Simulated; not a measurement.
Take Mg$_{2}$Ge in the anti-fluorite structure (space group Fm-3m, No. 225; a = 6.286 Å) as the base. Axes: x, y, z lie along the cube axes.

All numbers come from plane-wave PAW DFT at the LDA level (unnamed code 420 eV), spin-orbit coupling left out.

It is then changed as follows: the cell is scaled by 1.0300 in all directions, atoms relaxed at fixed cell.

### Question
Predict the stress tensor and what it implies for the stiffness.

### Answer
Stress of the strained cell less that of the base (GPa, compression positive):
```
  -4.14    0.00    0.00
   0.00   -4.14    0.00
   0.00    0.00   -4.14
```

Then B = −ΔP/(ΔV/V₀) with ΔV/V₀ = 0.0927 gives secant stiffness values (nonlinear terms included at this strain): B ≈ 45 GPa.

As a check, the harmonic strain energy −½ V₀ Δσ:ε is 24 meV/atom; the computed energy rise is 27 meV/atom.

No phonon test of stability was made.
